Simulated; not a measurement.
Consider the following.

```xyz
5
Lattice="3.8588 0.0000 0.0000 0.0000 3.8588 0.0000 0.0000 0.0000 4.2684" Properties=species:S:1:pos:R:3 pbc="T T T"
Ti     1.9294     1.9294     2.4890
Pb     0.0000     0.0000     0.5269
O      0.0000     1.9294     2.1085
O      1.9294     0.0000     2.1085
O      1.9294     1.9294     4.2498
```

These are PBEsol with spin-orbit coupling, rigid bands (plane waves, PAW) values and carry that method's errors. Condition of this run: spin-orbit coupling switched on. How the cell was made: cell and atoms relaxed with PBEsol.

Question: Predict the hole conductivity mass (n e² τ/σ) at 300 K, by direction if it differs.

Answer: 0.44 (x), 0.44 (y), 1.02 (z) mₑ.

Question: And the band gap?

Answer: 1.68 eV at this level; semilocal functionals usually fall short of the measured gap.

Rigid bands, one relaxation time for all states, no polarons.
